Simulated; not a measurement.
ZnSe in the zinc blende type, held in plane at the (001) lattices named and relaxed along the normal. Left out are strains over 5 % and unequal in-plane strains.

Values marked by level come from PBE (plane waves to 420 eV, PAW); r2SCAN (plane waves to 500 eV, PAW); PBE with spin-orbit coupling (plane waves to 420 eV, PAW); HSE06 (plane waves to 420 eV, PAW); HSE06 with spin-orbit coupling (plane waves to 420 eV, PAW). Geometries and values that name no level are of the first. Values not marked SOC have no spin–orbit coupling. HSE06 ran on meshes of its own (5×5×4, 4×4×3); its edges and gaps are taken over the mesh and over extra points off it, mostly where PBE has its edges.

```
in-plane lattice of  in-plane strain (%)  strain along the normal (%)
-------------------  -------------------  ---------------------------
BeTe -3 %                         -4.160                         4.59
GaP                               -3.940                         4.35
ZnS +2 %                          -3.140                         3.48
ZnSe -3 %                         -2.990                         3.32
Ge -3 %                           -2.430                         2.70
BeTe -1 %                         -2.190                     withheld
ZnSe -2 %                         -1.990                         2.22
Ge -2 %                           -1.420                         1.59
BeTe                              -1.200                         1.34
MgS                              -0.6000                         0.65
Ge -1 %                          -0.4200                         0.45
BeTe +1 %                        -0.2100                         0.23
GaAs                              0.2600                        -0.30
Ge                                0.5900                        -0.68
ZnSe +1 %                          1.010                        -1.15
Ge +1 %                            1.600                        -1.83
BeTe +3 %                          1.770                        -2.03
ZnSe +2 %                          2.010                        -2.31
MgS +3 %                           2.380                        -2.74
Ge +2 %                            2.600                        -3.01
ZnSe +3 %                          3.010                        -3.48
InP                                3.970                        -4.65
HgS                                4.530                        -5.32
MgSe                               4.580                        -5.38
```

Problem. Fit y = a + b x to the rows shown by least squares, with x the second column and y the third, and predict the withheld row.

Solution. The fit gives a = -0.058 and b = -1.14, with a root-mean-square miss of 0.053 on the rows shown. At x = -2.190 it predicts 2.44; the run gives 2.44, a miss of 0.00.
